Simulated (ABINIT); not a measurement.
ABINIT 10.0.3, DFT, PBE, plane waves, JTH v2.0 PBE PAW: wurtzite ZnO (Zn4O4), 8 atoms. Basis and mesh were picked for this test and aren't claimed converged.

```json
{
 "cell": "6.50, 3.25, 5.21 Å; 90, 90, 120°",
 "task": "scf",
 "ecut": "22 Ha",
 "pawecutdg": "44 Ha",
 "nband": "40",
 "k mesh (ngkpt)": "6×6×6",
 "shiftk": "0×0×0",
 "nstep": "100",
 "tolvrs": "1e-09",
 "occopt": "7",
 "tsmear": "0.002 Ha",
 "diemac": "12",
 "prtwf": "0",
 "prtden": "0",
 "paral_kgb": "1",
 "ranks over bands (npband)": "1",
 "ranks over FFT planes (npfft)": "1",
 "bands a rank in one block (bandpp)": "40",
 "wfoptalg": "114",
 "nline": "4 (default)",
 "iscf": "17 (default)",
 "npulayit": "7 (default)",
 "diemix": "0.7 (default)",
 "dielng": "1.07748 (default)",
 "kptopt": "1 (default)",
 "k-points after symmetry": "64",
 "bands": "40",
 "symmetry_operations": "8"
}
```

Machine: one whole node, Intel Xeon 6 (Granite Rapids), 96 cores on 1 socket, 2 hardware threads a core, 3 L3 cache groups, 3 NUMA nodes.

Each time is the median wall time of two to five repeats, run one at a time on the otherwise empty machine; start-up is included. Processes are pinned to neighbouring cores unless said otherwise. Build: conda-forge: MPICH, OpenBLAS, FFTW3, no OpenMP, no ScaLAPACK. Other compilers and libraries give other times. Scratch files lie in a memory file system.

The candidates, on 32 cores each, agree within 1.0 meV/atom in energy, 10 meV/Å in forces (largest component), 0.050 GPa in pressure:
A. 4 ranks × 8 threads, np_spkpt = 4
B. 32 ranks, np_spkpt = 32
C. 16 ranks × 2 threads, np_spkpt = 16
D. 8 ranks × 4 threads, np_spkpt = 8

Which choice gives the shortest wall time?

B (32 ranks, np_spkpt = 32), 16 s. At the other end A takes 4.6× as long.

```csv
candidate,wall time,repeats,SCF iterations
B,16 s,2 runs within 3 %,11
C,24 s,2 runs within 1 %,11
D,39 s,2 runs within 1 %,11
A,72 s,2 runs within 1 %,11
```

From the slowest to the fastest: The largest move is in solving the bands at each k-point (vtowfk): 65 s to 11 s. What the program resolved moves too: np_spkpt from 4 to 32.
